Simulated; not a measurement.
Base system: GaSe in the beta-GaS type structure (space group P6_3/mmc, No. 194; layered, stacked along the Cartesian z axis).

GaSe is modelled in the hexagonal space group P6₃/mmc (No. 194), Pearson symbol hP8. Lattice parameters: a = 3.705 Å, b = 3.705 Å, c = 15.508 Å, α = 90.00°, β = 90.00°, γ = 120.00°. Ga on 4f has 3 Se at 2.443 Å (trigonal pyramidal). Se on 4f is surrounded by 3 Ga at 2.443 Å (trigonal pyramidal). (Neighbours: up to the widest gap in distance over summed covalent radii, below 1.35, at either atom; cation-cation and far metal-metal contacts left out.)

Method: PBEsol-D3(BJ), PAW, cutoff 420 eV, no SOC.

It is then changed as follows: a free-standing slab of 3 layers (12 atoms, 4 a layer) is cut normal to the stacking axis, with 15 Å of vacuum and the in-plane cell relaxed.

What happens to the gap character?

The gap character is indirect, Γ–M (12 % along) → M.

What happens to the thickness between the outermost nuclei?

The thickness between the outermost nuclei amounts to 20.30 Å.

Gaps are Kohn–Sham eigenvalue differences; semilocal functionals usually give less than the measured gap. No phonon test of stability was made. Labels are those of the standard path for the cell's own space group.
